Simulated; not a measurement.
# Response to strain in MoTe2

Start from MoTe2 (space group P6_3/mmc, No. 194; a = 3.4340 Å, c = 13.3294 Å; layered, stacked along the Cartesian z axis). Axes: x lies along a and z along c of the hexagonal cell.

Strains are applied to the cell and any free atomic positions relax; under biaxial strain the out-of-plane vector relaxes too.

Method: PBEsol-D3(BJ) (plane waves to 420 eV, PAW, no spin-orbit coupling).

```tsv
biaxial strain, plane normal [001], relaxed out of plane (%)	out-of-plane strain (%)
-3	1.51
-2.4	1.21
-1.8	?
-1.2	0.60
-0.6	0.30
0	0.00
```

Problem. Fit ε⊥ = −νε + γε² (strains in %) to the rows shown and predict the withheld row.

Solution. Least squares on the printed values gives ν = 0.50 (the biaxial Poisson response) and γ = 0.001 (largest residual 0.00 %); this predicts 0.90 %, and the run gives 0.90 %, in agreement.

Whether these cells are dynamically stable was not tested.

The program is a first-principles code.
